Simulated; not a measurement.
We consider ZrAu₂ (I4/mmm, No. 139; structure not from a measured cell), described by r²SCAN+rVV10 (PAW).

Run with plane-wave cutoff 560 eV, 22×22×22 k mesh, Fermi–Dirac smearing 0.05 eV, scalar-relativistic PAW data made under PBE.

Computed at the level's own relaxed cell.

Q: What does this level give for the lattice constant a and c axis length?

A: 
- lattice constant a = 3.558 Å
- c axis length = 8.766 Å

The run finds no gap.

Note: the relaxation could not lower the start's symmetry, so the cell can be a saddle point above a distorted one.

Spin–orbit coupling is not included; it can shift volumes and moduli of such heavy elements.

Computed values are for the static lattice.

Computing time: very roughly 21 core-minutes.
